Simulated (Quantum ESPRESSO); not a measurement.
Quantum ESPRESSO is run on SiC (P6_3mc, 4 atoms in the cell), and the run fails. The aim is a self-consistent single point with DFT, PBE, plane waves, GBRV 1.5 ultrasoft (PBE) pseudopotentials.

Input as run:

```fortran
&control
    calculation = 'scf'
    prefix = 'sic'
    outdir = './out'
    pseudo_dir = './'
    tprnfor = .true.
    tstress = .true.
/
&system
    ibrav = 4
    celldm(1) = 5.942259124
    celldm(3) = 1.64152701164
    nat = 4
    ntyp = 2
    ecutwfc = 40
    ecutrho = 200
    occupations = 'smearing'
    smearing = 'gauss'
    degauss = 0.00147
    conv_thr = 1.0d-10
/
&electrons
/
ATOMIC_SPECIES
Si    28.0850  si_pbe_v1.uspp.F.UPF
C     12.0110  c_pbe_v1.2.uspp.F.UPF
ATOMIC_POSITIONS angstrom
Si    0.000000000    1.815482604    2.578832782
Si    1.572254055    0.907741302    5.159730282
C     0.000000000    1.815482604    4.518635343
C     1.572254055    0.907741302    1.937737843
K_POINTS automatic
10 10 5  0 0 0
```

Log, with long lists cut:

```
     This program is part of the open-source Quantum ESPRESSO suite
     for quantum simulation of materials; please cite

 %%%%%%%%%%%%%%%%%%%%%%%%%%%%%%%%%%%%%%%%%%%%%%%%%%%%%%%%%%%%%%%%%%%%%%%%%%%%%%
     Error in routine  read_namelists (1):
      bad line in namelist &system: "    conv_thr = 1.0d-10" (error could be in the previous line)
 %%%%%%%%%%%%%%%%%%%%%%%%%%%%%%%%%%%%%%%%%%%%%%%%%%%%%%%%%%%%%%%%%%%%%%%%%%%%%%

     stopping ...
```

### Question
Read the log: what does the program object to, and what is the fix?

### Answer
The fault is a keyword in the wrong namelist. Each namelist knows its own keys alone. To fix it, move `conv_thr` from `&system` to `&electrons`. The program stopped before any SCF iteration.

An input that runs soundly differs in these lines (not the only fix; some lines may just follow from the change or write a value another way):
```diff
     degauss = 0.00147
-    conv_thr = 1.0d-10
 /
 &electrons
+    conv_thr = 1.0d-10
 /
```

With that input, the run converged in 10 iterations: free energy E − TS -574.5464 eV; top of the valence band (on the code's own zero) 8.79 eV; gap on the k-point mesh 2.54 eV; pressure -10.04 GPa; largest force (vector length) 0.011 eV/Å (DFT, PBE, plane waves, GBRV 1.5 ultrasoft (PBE) pseudopotentials).

On the sound input: the starting cell comes from a database of computed structures (which also holds hypothetical and non-ambient phases and stackings), without a prior relaxation at this level. Its lattice was rescaled by a random factor within 2.5 % of one. With a pressure of about -10 GPa the cell is away from its equilibrium volume at this level.
